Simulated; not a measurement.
For L1₀ (CuAu-type) FePt, PBE-D3(BJ) (plane waves, PAW) gives:

```
Quantity                       Result
---------------------  --------------
lattice constant a            2.703 Å
lattice parameter c           3.724 Å
enthalpy of formation  -0.202 eV/atom
Fe site moment                2.93 μB
```

What does B3LYP (VWN-RPA form) (PAW) give for the same quantities?


- lattice constant a: 2.791 Å (increases by 3.3 %)
- lattice parameter c: 3.782 Å (rises by 1.6 %)
- formation enthalpy: -0.489 eV/atom (moves by -0.287 eV/atom)
- Fe site moment: 3.43 μB (rises by 0.50 μB)

For comparison: lattice constant a 2.727 Å (measured, room temperature, no zero-point or thermal correction, P4/mmm two-atom cell, a_fct/√2; as tabulated in Sawada et al. (2023), arXiv:2212.12065); lattice parameter c 3.726 Å (measured, room temperature, not corrected to a static lattice, 0.1 GPa; as tabulated in Sawada et al. (2023), arXiv:2212.12065); formation enthalpy -0.238 ± 0.02 eV/atom (measured, 298 K, copied from a table, unchecked, not corrected to a static lattice; as tabulated in Wang et al. (2021), doi:10.1038/s41598-021-94550-5).

Changes are worked out from the printed values.

Unless a cell is named, each level is at its own relaxed cell (PBE-D3(BJ) 13.61, B3LYP (VWN-RPA form) 14.72 Å³/atom).

Levels without +SOC leave out spin–orbit coupling, which shifts energies and cells of such heavy elements.

Spin-polarised runs: PBE-D3(BJ) (parallel moments), B3LYP (VWN-RPA form) (parallel moments).

The program's density-functional and Hartree–Fock values are scalar-relativistic unless marked +SOC, with PAW data made under PBE.
